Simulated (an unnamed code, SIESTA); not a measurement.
A SIESTA input for a self-consistent single point of Ba₃Te (P1, 4 atoms in the cell) (DFT, GGA PBEsol, numerical atomic orbitals DZP, PseudoDojo PBEsol standard norm-conserving potentials (rewritten from UPF to PSML)):

```
# files in the folder: Ba.psml Te.psml (PseudoDojo PBEsol standard)
SystemName  Ba3Te
SystemLabel ba3te

NumberOfAtoms                4
NumberOfSpecies              2
%block ChemicalSpeciesLabel
  1 56 Ba
  2 52 Te
%endblock ChemicalSpeciesLabel
LatticeConstant              1.0 Ang
%block LatticeVectors
    -2.634847000    2.634847000    6.595427000
     2.634847000   -2.634847000    6.595427000
     2.634847000    2.634847000   -6.595427000
%endblock LatticeVectors
AtomicCoordinatesFormat      Ang
%block AtomicCoordinatesAndAtomicSpecies
     0.024274845    2.579949963    3.282827621  1
     2.596122654    0.036574311    3.360745996  1
     0.023155035    0.000600745    6.557067997  1
    -0.008700265    0.017721981   -0.009787614  2
%endblock AtomicCoordinatesAndAtomicSpecies

XC.functional                GGA
XC.authors                   PBEsol
PAO.BasisSize                DZP
PAO.EnergyShift              0.01 Ry
MeshCutoff                   350 Ry
%block kgrid.MonkhorstPack
    6   0   0  0.0
    0   6   0  0.0
    0   0   6  0.0
%endblock kgrid.MonkhorstPack
OccupationFunction           MP
OccupationMPOrder            0
ElectronicTemperature        272.0 meV

MaxSCFIterations             150
SCF.Mixer.Method             Pulay
SCF.Mixer.Weight             0.25
SCF.Mixer.History            6
SCF.DM.Tolerance             1.0E-04
Diag.ParallelOverK           true
WriteForces                  true
```

Question: Give the unnamed-code input for the same structure, mesh, smearing and functional.

Answer: This is the input that was run; spellings and numerical settings could be chosen otherwise.

Unnamed-code input:
```yaml
# Ba3Te
crystal:
  lattice:
    - [-2.634847, 2.634847, 6.595427]
    - [2.634847, -2.634847, 6.595427]
    - [2.634847, 2.634847, -6.595427]
  atoms:
    - { symbol: Ba, position: [0.738454, 0.253478, 0.494189] }
    - { symbol: Ba, position: [0.261719, 0.747430, 0.499592] }
    - { symbol: Ba, position: [0.497206, 0.501486, 0.004508] }
    - { symbol: Te, position: [0.002621, -0.002393, 0.001712] }
basis:
  ecutwfc: 30.9 Ry
kpoints:
  mp_grid:
    grid: [6, 6, 6]
hamiltonian:
  xc: pbesol
  pseudopotentials:
    paw: { folder: ./paw }
    kind: paw
scf:
  occupations:
    method: gaussian
    width: 0.02 Ry
output:
  forces: true
  eigenvalues: true
  stress: true
```

Basis, cutoffs, solver keys and any potentials are the target program's own. This input uses DFT, PBEsol, plane waves, PAW files made with PBE. The width in Ry is rounded to four decimals.

The starting cell comes from a database of computed structures (which also holds hypothetical and non-ambient phases and stackings), without a prior relaxation at this level. Its lattice was rescaled by a random factor within 2.5 % of one. For this run, on top of that: atoms moved at random.
